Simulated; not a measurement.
# How the smallest direct gap on the k points sampled of SnO₂ (Pa-3, No. 205, 12 atoms in the cell; start mp-697; a measured phase of this formula has another space group) moves with the method

No measured value is used here.

```tsv
level (code)	value (eV)
LDA	0.90
PBEsol	0.93
r²SCAN	1.60
HSE06+SOC	…
PBE0	3.29
```

### Question
Some entries are withheld; supply them.

### Answer

- HSE06+SOC, value (eV): 2.59

At these levels the smallest gap is indirect and lower: LDA 0.81, PBEsol 0.84, r²SCAN 1.52, HSE06+SOC 2.51, PBE0 3.21 eV. Computed values are for a static lattice. Spin–orbit coupling is included only where a level's name says +SOC; with heavier elements it mostly lowers gaps and can invert bands.  Values are at the PBEsol cell. Cutoffs and k meshes differ between the levels. The program's density-functional and Hartree–Fock values are scalar-relativistic unless marked +SOC, with PAW data made under PBE.

A start named mp-… is a Materials Project structure, which need not be a measured phase.
